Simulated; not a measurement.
# Pressure series in ZnCu2SnS4

Consider ZnCu2SnS4 (space group I-4, No. 82; a = 5.468 Å, c = 10.935 Å).

Cell and atoms are relaxed at each pressure.

Method: PBE, PAW, 420 eV (no spin-orbit coupling), earlier PAW set.

Notes on the quantities. enthalpy: H = E + PV relative to the base's energy.

```csv
case,lattice parameter a,enthalpy
base,5.468 Å,–
pressure −2 GPa,5.526 Å,-0.26 eV/atom
pressure −1 GPa,5.495 Å,-0.13 eV/atom
pressure 3 GPa,5.395 Å,+0.37 eV/atom
pressure 5 GPa,5.353 Å,+0.62 eV/atom
pressure 7.5 GPa,(withheld),+0.91 eV/atom
pressure 10 GPa,(withheld),+1.20 eV/atom
```

Q: Fill in the withheld entries from the trend.

A: 
- pressure 7.5 GPa, lattice parameter a: 5.307 Å
- pressure 10 GPa, lattice parameter a: 5.266 Å

Load acts through the strain it causes; cell and atoms are relaxed under it. Stability against distortions was not tested. No other phases were tried under pressure. All final runs are without spin polarisation.
